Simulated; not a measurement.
A stack in vacuum: GaN-ML (1×1) on TaS2 (1×1), started at antiparallel, shifted by (2/3,1/3) (TaS2 trigonal-prismatic (1H); facing atoms over hollows or bridges; GaN-ML a predicted or substrate-bound sheet, here free; layers strained to one cell).

Computed with PBE+D3(BJ) (plane waves to 420 eV, PAW). Scalar-relativistic, without spin–orbit coupling; the runs are not spin-polarised. Its k-point mesh 15×15×1, Fermi–Dirac width 0.05 eV. A dipole correction is on.

Task: Predict its spacing, binding and band alignment.

Result: 
| Property | Result |
|---|---|
| gap between facing atomic planes | 2.93 Å |
| step of the vacuum level across the stack (top less bottom) | -0.62 eV |
| in-plane strain of GaN-ML against the same sheet relaxed alone | +3.3 % |
| interaction energy of the frozen layers | -28.0 meV/Å² |
| interaction energy without the D3 term at this geometry | +0.8 meV/Å² |
| work functions of the lower and upper faces | 5.93 and 5.31 eV |
| electron and hole barriers of GaN-ML, by shifting the isolated sheet's edges rigidly with the potential inside it | 1.44 and 0.13 eV |
| work function of the free TaS2 face | 5.91 eV |
| electron barrier by the Schottky–Mott rule, from the layers frozen as in the stack | 2.26 eV |
